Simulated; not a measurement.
Defect calculation: Co vacancy (V_Co) in CoSi (P2_13)

Computed with PBE, PAW (plane waves to 420 eV). Set-up: 64-site cell; 4×4×4 shifted k-points; start: the Co site; no Hubbard U; not converged in cell size; the relaxation kept the symmetry of the starting site; flagged in the runs: a host that isn't quite at rest in this cell.

Neighbours after relaxation, in Å: of the emptied site: Si 2.22, Si 2.27, Si 2.27, Si 2.27, Si 2.44, Si 2.44, Si 2.44.

Formation energies E_f are those of the neutral cell. Chemical conditions: Co-rich (Δμ(Co) = -0.12 eV, bounded by Co2Si (Pnma); only phases computed here count, gases as isolated molecules at 0 K); Si-rich (Δμ(Co) = -1.02 eV, bounded by fluorite-type CoSi2; only phases computed here count, gases as isolated molecules at 0 K). Reference phases: Co: hcp Co, ferromagnetic.

```
charge         moment (μB)  point group  largest move off a lattice site (Å)  E_f, Co-rich (eV)  E_f, Si-rich (eV)
------  ------------------  -----------  -----------------------------------  -----------------  -----------------
0       not spin-polarised           C3                                 0.10               1.30               0.41
```

Point groups are those of the whole cell at tolerances of 0.03 and 0.1 Å ("near" where only the looser one holds); none is given for unsettled states.

Flagged in the runs: a host that isn't quite at rest in this cell.

All states together cost around 24 core-minutes (rough).
